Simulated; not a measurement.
Consider this model of liquid or glassy (it is in mid-quench) gallium oxide (Ga24O35). The frame is taken from the quench, at a set temperature of 1740 K (mean kinetic temperature of the ramp that ends there 2056 K), run with the CHGNet potential and a short-range wall. O atoms were pushed apart under 1.9 Å during the dynamics, to hinder bonds among them. The volume is set by the preparation, not predicted. It is a model cell: composition and starting density were chosen by hand, and all elements were melted together. Formal charges leave 2 electrons over. The stretch lasted under a few ps.

```yaml
crystal:
  lattice:
    - [9.29364, 0.00000, 0.00000]
    - [0.00000, 9.29364, 0.00000]
    - [0.00000, 0.00000, 9.29364]
  atoms:
    - { symbol: Ga, position: [0.33114, 0.57608, 0.34466] }
    - { symbol: Ga, position: [0.98033, 0.37338, 0.60831] }
    - { symbol: Ga, position: [0.70018, 0.54126, 0.82469] }
    - { symbol: Ga, position: [0.23153, 0.38298, 0.07876] }
    - { symbol: Ga, position: [0.99627, 0.07105, 0.11876] }
    - { symbol: Ga, position: [0.97174, 0.44316, 0.95394] }
    - { symbol: Ga, position: [0.62356, 0.99361, 0.18661] }
    - { symbol: Ga, position: [0.92553, 0.78583, 0.82651] }
    - { symbol: Ga, position: [0.43873, 0.58819, 0.60923] }
    - { symbol: Ga, position: [0.20495, 0.90190, 0.65186] }
    - { symbol: Ga, position: [0.73948, 0.34545, 0.33185] }
    - { symbol: Ga, position: [0.49057, 0.83673, 0.45673] }
    - { symbol: Ga, position: [0.61794, 0.28190, 0.62714] }
    - { symbol: Ga, position: [0.85637, 0.76446, 0.18369] }
    - { symbol: Ga, position: [0.38883, 0.68921, 0.88493] }
    - { symbol: Ga, position: [0.59659, 0.61002, 0.17403] }
    - { symbol: Ga, position: [0.92081, 0.70242, 0.52575] }
    - { symbol: Ga, position: [0.94706, 0.11334, 0.49287] }
    - { symbol: Ga, position: [0.24129, 0.96231, 0.30123] }
    - { symbol: Ga, position: [0.74701, 0.18298, 0.94977] }
    - { symbol: Ga, position: [0.36685, 0.05866, 0.98179] }
    - { symbol: Ga, position: [0.71636, 0.94279, 0.69788] }
    - { symbol: Ga, position: [0.16234, 0.72074, 0.08120] }
    - { symbol: Ga, position: [0.13853, 0.21533, 0.80601] }
    - { symbol: O, position: [0.06938, 0.39888, 0.79004] }
    - { symbol: O, position: [0.55748, 0.12311, 0.01320] }
    - { symbol: O, position: [0.23697, 0.58667, 0.97279] }
    - { symbol: O, position: [0.97549, 0.69340, 0.33723] }
    - { symbol: O, position: [0.30866, 0.92344, 0.49294] }
    - { symbol: O, position: [0.24295, 0.06685, 0.13688] }
    - { symbol: O, position: [0.72978, 0.15044, 0.71399] }
    - { symbol: O, position: [0.35946, 0.82546, 0.99924] }
    - { symbol: O, position: [0.55533, 0.58684, 0.95894] }
    - { symbol: O, position: [0.05921, 0.06359, 0.33007] }
    - { symbol: O, position: [0.76835, 0.13048, 0.17607] }
    - { symbol: O, position: [0.22220, 0.02017, 0.81410] }
    - { symbol: O, position: [0.27212, 0.50944, 0.53030] }
    - { symbol: O, position: [0.66489, 0.80256, 0.17188] }
    - { symbol: O, position: [0.87105, 0.91856, 0.54396] }
    - { symbol: O, position: [0.60644, 0.76642, 0.63522] }
    - { symbol: O, position: [0.98993, 0.87157, 0.10966] }
    - { symbol: O, position: [0.95756, 0.17294, 0.92404] }
    - { symbol: O, position: [0.28651, 0.74406, 0.26985] }
    - { symbol: O, position: [0.86305, 0.28370, 0.45601] }
    - { symbol: O, position: [0.55362, 0.45398, 0.69795] }
    - { symbol: O, position: [0.94016, 0.63742, 0.97181] }
    - { symbol: O, position: [0.45511, 0.95140, 0.30547] }
    - { symbol: O, position: [0.84611, 0.57962, 0.66225] }
    - { symbol: O, position: [0.52470, 0.62187, 0.43009] }
    - { symbol: O, position: [0.08089, 0.20626, 0.59406] }
    - { symbol: O, position: [0.39634, 0.44319, 0.22447] }
    - { symbol: O, position: [0.04112, 0.38886, 0.15475] }
    - { symbol: O, position: [0.60607, 0.20605, 0.41647] }
    - { symbol: O, position: [0.07881, 0.77025, 0.68686] }
    - { symbol: O, position: [0.36944, 0.75880, 0.71102] }
    - { symbol: O, position: [0.75409, 0.50890, 0.23830] }
    - { symbol: O, position: [0.80278, 0.92561, 0.88191] }
    - { symbol: O, position: [0.78395, 0.37850, 0.91840] }
    - { symbol: O, position: [0.30603, 0.24056, 0.93154] }
```

Computed with PBE, scalar-relativistic without spin-orbit coupling (plane waves to 420 eV, PAW). Sampling: the zone centre alone; Fermi-Dirac width 0.1 eV; no spin polarisation.

Task: What static pressure (without the ions' kinetic part) does the frame have on this sampling and cutoff?

Result: 1.26 GPa

Task: Give the forces on the atoms.

Result: 
```
atom     Fx     Fy     Fz
----  -----  -----  -----
Ga1   -0.98  -1.82   2.38
Ga2    0.06   2.69   0.00
Ga3   -0.64  -0.46  -0.26
Ga4    2.11  -0.03   0.83
Ga5    0.84   1.85   0.61
Ga6   -0.23  -1.10   2.59
Ga7   -2.52   2.60  -0.10
Ga8    1.74  -1.14   0.43
Ga9   -1.55   0.36   0.16
Ga10   2.72   0.72   1.87
Ga11  -3.18  -1.82  -1.76
Ga12   0.83  -1.18   1.62
Ga13  -0.94  -0.93  -3.37
Ga14   0.93  -2.80   1.96
Ga15   1.27  -2.47  -0.15
Ga16  -2.03  -1.92  -0.77
Ga17   0.76   1.86  -0.70
Ga18   0.07  -4.38  -2.00
Ga19   0.47  -0.33   0.78
Ga20   0.10  -0.81   0.02
Ga21  -0.68  -2.07  -0.51
Ga22  -0.11  -0.89  -1.17
Ga23   0.77   2.81   2.20
Ga24   1.03  -2.97   0.64
O25    0.08   1.11  -0.99
O26    0.34  -1.65   0.09
O27   -0.23  -3.49  -0.45
O28   -1.03   0.19   0.09
O29   -1.25   0.50   0.68
O30   -1.31   0.18  -0.39
O31   -0.46  -0.53   1.09
O32   -1.20   4.74   3.14
O33    0.61   0.68   0.65
O34   -0.79  -0.33  -0.38
O35    2.22   0.11  -0.54
O36   -0.42   0.43  -0.95
O37   -0.05   0.29  -0.71
O38    0.76  -1.11   0.01
O39   -1.00   0.93   0.75
O40    2.19   3.36  -0.63
O41    2.63   0.58  -1.78
O42    0.93  -1.19   2.12
O43   -2.68   1.37  -2.16
O44    2.01   1.64   2.31
O45    1.04  -0.94   0.66
O46   -0.68   1.71   0.20
O47    3.65   1.38  -2.30
O48    0.07  -1.10   0.63
O49   -0.33   1.58  -2.06
O50    1.69  -0.44   1.96
O51   -0.22  -0.64  -2.52
O52    1.20   0.14  -2.64
O53    0.12   2.18   1.82
O54   -3.85  -2.01   0.59
O55   -1.07  -0.90  -1.49
O56   -0.49   0.93  -0.76
O57   -0.67  -0.59  -0.83
O58   -1.00   1.36  -0.52
O59   -1.66   3.72   0.02
```
(forces in eV/Å)
